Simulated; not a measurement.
System: AgGaS2 (I-42d, No. 122, 8 atoms in the cell; start mp-556916). Method: PBE0 (plane waves, PAW).

Numerical settings: plane-wave cutoff 460 eV, 4×4×4 k mesh, Fermi–Dirac smearing 0.01 eV, no spin polarisation, scalar-relativistic PAW data made under PBE.

Cell (relaxed with PBEsol):

```cif
data_Ag2Ga2S4
_chemical_formula_sum 'Ga2 Ag2 S4'
_space_group_name_H-M_alt 'P 1'
_space_group_IT_number 1
_cell_length_a 5.65181
_cell_length_b 5.65181
_cell_length_c 6.59782
_cell_angle_alpha 115.359
_cell_angle_beta 115.359
_cell_angle_gamma 90.001
loop_
_space_group_symop_operation_xyz
  'x, y, z'
loop_
_atom_site_label
_atom_site_type_symbol
_atom_site_fract_x
_atom_site_fract_y
_atom_site_fract_z
_atom_site_occupancy
Ga1 Ga 0.61952 0.36949 0.00626 1
Ga2 Ga 0.36949 0.61952 0.50626 1
Ag1 Ag 0.11950 0.86949 0.00622 1
Ag2 Ag 0.86949 0.11950 0.50622 1
S1 S 0.49448 0.27624 0.25626 1
S2 S 0.27624 0.49448 0.75626 1
S3 S 0.71279 0.99451 0.75625 1
S4 S 0.99451 0.71279 0.25625 1
```

Q: Give the computed band gap.

A: 
band gap: 2.84 eV (on the SCF k mesh)

Note: cell and atoms aren't relaxed at this level (largest force component 0.29 eV/Å, pressure 2.2 GPa).

Spin–orbit coupling is not included.

The computed numbers hold no vibrational or temperature effects.

A start named mp-… is a Materials Project structure, which need not be a measured phase.
